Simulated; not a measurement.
Take BN (space group P6_3/mmc, No. 194; a = 2.506 Å, c = 6.615 Å; layered, stacked along the Cartesian z axis) as the base. Axes: x lies along a and z along c of the hexagonal cell.

All numbers come from PBE-D3(BJ)/PAW, no SOC.

Before the change:

The band gap is 4.24 eV and the smallest direct gap is 4.64 eV.

Modification: the cell is stretched by 1.20 % along x with no lateral relaxation, atoms relaxed at fixed cell.

### Question
How does this affect the energy relative to the base, band gap, smallest direct gap and stress?

### Answer
The energy rises by 3.5 meV/atom; the band gap shrinks by 0.07 eV (4.24 eV → 4.17 eV); the smallest direct gap drops by 0.06 eV to 4.58 eV; the stress (xx, yy, zz, yz, xz, xy; compression positive) is (-10.22, -2.30, 0.01, 0.00, 0.00, 0.00) GPa.

The cells carry an imposed strain or load. Whether these cells are dynamically stable was not tested.
